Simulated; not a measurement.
Consider this model of liquid or glassy (it is in mid-quench) silicon oxide (Si24O47). The frame is taken from the quench, at a set temperature of 2320 K (mean kinetic temperature of the ramp that ends there 2562 K), run with the CHGNet potential and a short-range wall. O atoms were pushed apart under 1.9 Å during the dynamics, to hinder bonds among them. The volume is set by the preparation, not predicted. It is a model cell: composition and starting density were chosen by hand, and all elements were melted together. Formal charges leave 2 electrons over. The stretch lasted under a few ps.

```
O47Si24
1.0
   10.07417     0.00000     0.00000
    0.00000    10.07417     0.00000
    0.00000     0.00000    10.07417
Si O
24 47
Cartesian
  8.52259   6.85445   0.78426
  1.73616   9.89841   4.71686
  8.14945   8.46820   8.06472
  1.74581   0.64099   7.47304
  3.11031   2.51458   1.02582
  9.38052   4.51741   4.50663
  1.38400   3.63457   5.46083
  1.81448   8.77123   9.60294
  0.90371   5.82279   0.29512
  6.64229   9.28034   2.81479
  6.29307   2.97103   7.15951
  0.36021   1.45759   9.89633
  4.17989   9.56410   1.16770
  8.75558   7.06933   6.05229
  2.67257   5.07187   2.04850
  8.39374   1.46178   8.45587
  4.29198   8.65782   4.07133
  3.57540   2.07747   5.78672
  6.96589   6.14938   2.90208
  4.49542   5.73131   3.86576
  5.03421   5.65943   6.92595
  3.43085   4.93067   9.11367
  8.63578   2.47876   5.85880
  9.36874   8.83558   3.32588
  0.58512   1.56383   8.38410
  3.61383   3.07851   9.64635
  3.84692   6.03824   8.10138
  8.83546   1.99261   9.99665
  8.56938   1.30357   6.81993
  3.09405   8.67704   5.25505
  7.16582   5.71728   1.27078
  1.98182   9.11103   7.95718
  0.57156   9.83606   3.40530
  4.43834   5.45936   5.36353
  0.79257   9.97878   0.37971
  3.67156   5.45822   0.63569
  2.73295   1.16951   4.54768
  5.76655   5.16666   3.32958
  7.33186   3.70375   6.12080
  1.09217   5.27502   1.74318
  9.24187   5.72850   9.88075
  1.23798   2.55889   0.66991
  3.41734   3.65128   2.45232
  3.60396   8.55822   2.35572
  5.12478   7.27294   4.08907
  7.11019   7.77242   2.92779
  5.78472   9.70416   4.20454
  2.99267   6.33410   3.22256
  9.43731   7.54274   7.54527
  0.80574   0.38572   6.02705
  8.71764   3.01836   4.18380
  5.12475   2.20049   6.24225
  5.76913   9.71318   1.61023
  1.56187   4.82154   9.25207
  9.37033   5.78342   5.51300
  8.20962   5.26863   3.49588
  9.34045   7.95160   4.49864
  9.49702   7.54597   2.05130
  2.79127   3.48392   6.00898
  8.05381   7.80962   9.50115
  0.85206   4.62784   4.09479
  5.64328   4.24382   7.82539
  6.89696   1.97772   8.39742
  8.61466   9.92956   8.80586
  3.52205   9.08997   9.88874
  8.20109   9.99662   3.11516
  3.70196   1.12837   1.27057
  3.15292   1.33654   7.45938
  1.67308   7.25036   0.16994
 10.01300   3.26544   6.44639
  7.35270   7.68409   6.70866
```

These are PBE, scalar-relativistic without spin-orbit coupling (plane waves to 420 eV, PAW) values and carry that method's errors. Sampling: the zone centre alone; Fermi-Dirac width 0.1 eV; no spin polarisation.

### Question
What static pressure (without the ions' kinetic part) does the frame have on this sampling and cutoff?

### Answer
0.39 GPa

### Question
What forces act on the atoms?

### Answer

| atom | Fx | Fy | Fz |
|---|---|---|---|
| Si1 | -2.13 | -1.18 | -1.46 |
| Si2 | -0.87 | -0.18 | 0.05 |
| Si3 | 2.33 | -1.49 | 1.25 |
| Si4 | -3.27 | -2.57 | 0.01 |
| Si5 | -3.39 | 3.47 | -1.51 |
| Si6 | -5.94 | 2.80 | -4.17 |
| Si7 | -5.83 | 0.33 | -2.24 |
| Si8 | 1.27 | 1.13 | 1.09 |
| Si9 | -3.51 | -0.76 | -5.52 |
| Si10 | 2.72 | 2.37 | 4.13 |
| Si11 | -0.44 | -1.28 | 0.58 |
| Si12 | 0.47 | 0.52 | 7.32 |
| Si13 | -0.55 | 1.51 | 2.34 |
| Si14 | 1.63 | 5.15 | 0.77 |
| Si15 | 2.20 | 2.81 | -0.60 |
| Si16 | 0.00 | -2.30 | 2.77 |
| Si17 | 1.21 | -0.13 | -1.45 |
| Si18 | 0.40 | -3.85 | 2.96 |
| Si19 | 2.70 | -2.73 | -2.91 |
| Si20 | -4.87 | 6.23 | -0.35 |
| Si21 | 1.13 | 0.28 | 0.28 |
| Si22 | -4.59 | -4.28 | 7.16 |
| Si23 | -0.41 | 5.98 | -4.51 |
| Si24 | -0.68 | 1.77 | -6.52 |
| O25 | 2.27 | -1.03 | -5.41 |
| O26 | 0.58 | 2.52 | -0.89 |
| O27 | 0.97 | 0.46 | -2.78 |
| O28 | 1.51 | -0.46 | -1.52 |
| O29 | -0.30 | -2.39 | -0.34 |
| O30 | -1.78 | 2.34 | -2.44 |
| O31 | 1.57 | 4.04 | 0.56 |
| O32 | -1.63 | 0.96 | 1.59 |
| O33 | 4.15 | 0.25 | 2.22 |
| O34 | -1.30 | -2.87 | 6.43 |
| O35 | 1.53 | -1.34 | -2.02 |
| O36 | -0.97 | 0.08 | 0.56 |
| O37 | 1.97 | 1.71 | 0.97 |
| O38 | 2.78 | -3.43 | -2.56 |
| O39 | 1.86 | -3.25 | 0.69 |
| O40 | 0.78 | -1.15 | 1.99 |
| O41 | 4.45 | 0.77 | 2.41 |
| O42 | 2.89 | -1.13 | 1.37 |
| O43 | -1.75 | -1.61 | -1.46 |
| O44 | 0.87 | 2.25 | 2.50 |
| O45 | -1.04 | 1.02 | 0.52 |
| O46 | 0.20 | -1.57 | -0.46 |
| O47 | -2.93 | -1.16 | -0.96 |
| O48 | 1.48 | -5.06 | -1.00 |
| O49 | 1.93 | 0.33 | -2.37 |
| O50 | 2.43 | -0.62 | 0.21 |
| O51 | 1.14 | -2.17 | 3.06 |
| O52 | -0.02 | -0.07 | -1.36 |
| O53 | -0.89 | 0.42 | -3.46 |
| O54 | 2.98 | 0.62 | -1.35 |
| O55 | 0.52 | -2.98 | 1.92 |
| O56 | 1.21 | 0.38 | 1.05 |
| O57 | -1.31 | -4.09 | 8.74 |
| O58 | -1.29 | 1.01 | -1.76 |
| O59 | 2.79 | 1.12 | 1.11 |
| O60 | -1.97 | -1.31 | 3.74 |
| O61 | 3.03 | -2.41 | 2.58 |
| O62 | -2.60 | 2.75 | 0.21 |
| O63 | -2.89 | 2.11 | -1.69 |
| O64 | -1.51 | -0.36 | -2.57 |
| O65 | -1.28 | -0.64 | -0.70 |
| O66 | -1.92 | -1.14 | -1.15 |
| O67 | 1.20 | -3.31 | 1.17 |
| O68 | 0.69 | 1.33 | -3.43 |
| O69 | -0.60 | 2.78 | -1.17 |
| O70 | 2.60 | 1.46 | -1.78 |
| O71 | -1.98 | 1.27 | -0.47 |
(forces in eV/Å)
